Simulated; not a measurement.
Here is the system:

```xyz
2
Lattice="0.0172 2.2998 2.2391 2.2998 0.0172 2.2391 2.3170 2.3170 0.0000" Properties=species:S:1:pos:R:3 pbc="T T T"
Zn     0.0000     0.0000    -0.0082
O      3.4756     3.4756     3.3668
```

Computed with r2SCAN with spin-orbit coupling, rigid bands (plane waves, PAW). Condition of this run: uniaxial stress along [110] of -2 GPa (compression positive) (the target of the relaxation). How the cell was made: cell and atoms relaxed with r2SCAN, then loaded as said.

Task: Predict the electron conductivity mass (n e² τ/σ) at 300 K, by direction if it differs.

Result: 0.197 (x), 0.197 (y), 0.190 (z) mₑ.

Task: Predict the hole conductivity mass (n e² τ/σ) at 300 K, by direction if it differs.

Result: 1.61 (x), 1.61 (y), 1.38 (z) mₑ.

Task: And the band gap?

Result: 1.07 eV at this level; semilocal functionals usually fall short of the measured gap.

Rigid bands, one relaxation time for all states, no polarons. The directions x, y and z are the cubic axes. x and y are equal by symmetry, but the masses along the load ([110]) and across it in the plane ([1-10]) differ, most clearly for holes.

This is zinc-blende ZnO, whose symmetry the load lowers to space group Imm2. Zinc blende is not the form stable at room temperature and pressure; it is a metastable, high-pressure, high- or low-temperature or hypothetical form.
